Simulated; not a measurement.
Start from Pb in the fcc (Cu type) structure (space group Fm-3m, No. 225; relaxed with 0.1 eV smearing).

```
CELL_PARAMETERS angstrom
      0.00000     2.52000     2.52000
      2.52000     0.00000     2.52000
      2.52000     2.52000     0.00000
ATOMIC_POSITIONS crystal
  Pb 0.00000 0.00000 0.00000
```

Cartesian axes are those of the cell as printed.

All numbers come from an electronic-structure code, PBE, PAW, cutoff 420 eV, without spin-orbit coupling.

Perturbation: uniaxial strain ε_zz = −2.50 %, all other strain components held at zero; the atoms relax in the strained cell.

Question: Predict the stress tensor and what it implies for the stiffness.

Answer: Stress of the strained cell less that of the base (GPa, compression positive):
```
    1.0     0.0     0.0
    0.0     1.0     0.0
    0.0     0.0     1.3
```

Then −Δσ_ii/ε with ε = -0.0250 gives secant stiffness values (nonlinear terms included at this strain): C33 ≈ 51 GPa, C13 ≈ 39 GPa and C23 ≈ 39 GPa.

Whether these cells are dynamically stable was not tested.
